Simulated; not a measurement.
A structure of CoSn (1 0 0) on alpha cristobalite (1 0 1) (film strained to the substrate, faces as cut) off equilibrium:

```xyz
58
Lattice="8.7310 0.0000 0.0334 0.0000 5.0831 -0.0271 4.4608 -0.1326 22.8595" Properties=species:S:1:pos:R:3 pbc="T T T"
O      4.2047     0.8570     0.6929
O      6.9663     4.0846     0.8846
Si     4.7801     3.8341     3.6144
Si     9.3131     1.1898     3.0158
Si     3.6466     1.2633     2.1631
Si     7.5743     3.7290     2.3562
O      6.4068     3.8213     3.4985
O      4.1662     2.7700     2.5445
O      0.7699     1.4596     4.5700
O      4.1892     0.2303     3.3122
O      8.7597     4.7650     2.7637
O      4.3600     3.4476     5.1274
O      8.2399     2.2341     2.3666
O      2.0106     1.3112     2.2165
Si     1.6859     4.0717     7.5473
Si     6.3661     0.9040     7.4445
Si     9.1994     1.5153     6.1975
Si     4.6591     3.4259     6.7262
O      3.2776     3.7521     7.5127
O      9.5511     3.0111     6.7118
O      6.8645     1.0406     8.9942
O     10.1520     0.4670     6.9926
O      5.8203     4.4835     7.1389
O      9.9186     4.0277     9.1324
O      5.1537     1.9398     7.1460
O      7.6272     1.1949     6.4616
Si     7.5187     3.9306    11.9214
Si     3.3235     1.1459    11.3321
Si     6.3406     1.3846    10.4955
Si    10.3914     3.6739    10.6477
O      9.1269     3.8295    11.6565
O      6.7669     2.8965    10.9061
O      3.5006     1.5173    12.9065
O      7.0110     0.3579    11.5692
O      2.8253     4.6878    11.1174
O      7.1976     3.6222    13.4764
O      2.2240     2.1478    10.6535
O      4.7243     1.2828    10.5144
Co    11.6398     1.4334    16.0929
Co     7.3411     1.3641    16.0359
Sn     4.8581     1.1105    14.4281
Sn     9.5344     1.3370    14.5887
Sn     5.1217     1.4773    17.3711
Sn     9.4536     1.4539    17.5699
Sn    11.2253     3.9722    15.9697
Sn     7.3981     3.9230    15.6006
Co    11.6976     4.0218    20.4871
Co     7.1855     4.0124    20.4002
Co    11.6243     0.1981    18.3081
Co     7.2944     0.1748    18.2304
Co    11.6284     2.7309    18.2891
Co     7.2975     2.7777    18.1544
Sn     5.0823     4.0206    18.9077
Sn     9.4562     3.9999    19.2480
Sn     5.1093     3.8826    21.9235
Sn     9.7128     4.2367    22.5604
Sn    12.0545     1.4764    20.6100
Sn     6.9465     1.4760    20.5094
```

Computed with PBE (plane waves to 420 eV, PAW). Spin–orbit coupling is left out; the runs are not spin-polarised. Its k-point mesh 3×5×1, Fermi–Dirac width 0.05 eV.

Task: What forces act on the atoms (eV/Å, in the order given), and what is the pressure?

Result: 
```tsv
atom	Fx	Fy	Fz
O1	0.256	-0.213	-0.232
O2	-0.193	-0.078	0.273
Si3	0.148	0.034	0.114
Si4	-0.129	0.011	0.190
Si5	0.131	-0.179	0.205
Si6	-0.377	0.138	0.014
O7	-0.054	-0.042	0.102
O8	-0.044	0.079	-0.195
O9	0.047	0.019	0.007
O10	-0.022	-0.014	-0.016
O11	0.163	-0.033	-0.105
O12	-0.050	-0.010	-0.008
O13	0.077	0.006	-0.136
O14	0.059	0.035	-0.233
Si15	-0.052	-0.027	0.069
Si16	0.049	0.050	0.159
Si17	-0.025	-0.032	0.049
Si18	0.021	0.015	-0.004
O19	0.051	-0.016	0.006
O20	-0.013	0.026	-0.041
O21	0.012	-0.012	-0.170
O22	0.045	0.004	-0.015
O23	0.016	-0.014	-0.013
O24	-0.005	0.020	-0.095
O25	-0.054	0.032	-0.037
O26	-0.022	-0.019	-0.051
Si27	-0.209	-0.053	0.135
Si28	0.186	0.135	-0.197
Si29	0.067	0.015	0.055
Si30	0.032	0.055	-0.095
O31	0.181	-0.007	0.134
O32	-0.027	-0.023	-0.023
O33	0.322	-0.071	-0.136
O34	-0.035	0.110	0.003
O35	0.013	0.019	0.081
O36	-0.122	-0.048	0.118
O37	-0.076	-0.065	0.087
O38	-0.030	-0.052	-0.066
Co39	-0.091	-0.051	0.031
Co40	-0.187	0.051	-0.616
Sn41	0.001	0.145	-0.318
Sn42	-0.210	0.027	-0.314
Sn43	-0.142	0.107	0.508
Sn44	-0.128	0.019	0.500
Sn45	0.422	-0.089	0.090
Sn46	0.243	-0.107	-0.118
Co47	-0.085	0.201	0.501
Co48	0.027	-0.032	0.425
Co49	0.003	-0.013	-0.023
Co50	-0.089	-0.180	0.015
Co51	-0.044	-0.052	0.027
Co52	-0.109	0.049	0.125
Sn53	-0.004	0.010	-0.366
Sn54	0.040	0.018	-0.370
Sn55	0.009	0.107	0.204
Sn56	0.135	0.166	0.087
Sn57	-0.361	-0.134	-0.176
Sn58	0.233	-0.037	-0.143
```

Pressure: -0.37 GPa.
